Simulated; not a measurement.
TiGe2: point defects

Base system: a 12-atom supercell of TiGe$_{2}$ (space group Fddd, No. 70; a = 5.073 Å, b = 8.662 Å, c = 8.826 Å) at its relaxed geometry.

One neutral defect a cell, atoms relaxed at fixed cell.

Method: PBE, PAW, cutoff 420 eV, no spin-orbit coupling, earlier PAW set.

Candidates:
(a) Ti vacancy
(b) H interstitial (started 1.64 Å from the nearest host atom)
(c) Ca on a Ti site

Before the change:

```
Property    Value
--------  -------
Pressure  0.0 GPa
```

Order them by pressure, highest first.

(c) Ca on a Ti site (9.1 GPa), (b) H interstitial (started 1.64 Å from the nearest host atom) (2.0 GPa), (a) Ti vacancy (-0.3 GPa)

In so small a cell the defect repeats every few ångströms: this is an ordered compound, not a dilute defect. All final runs are without spin polarisation.
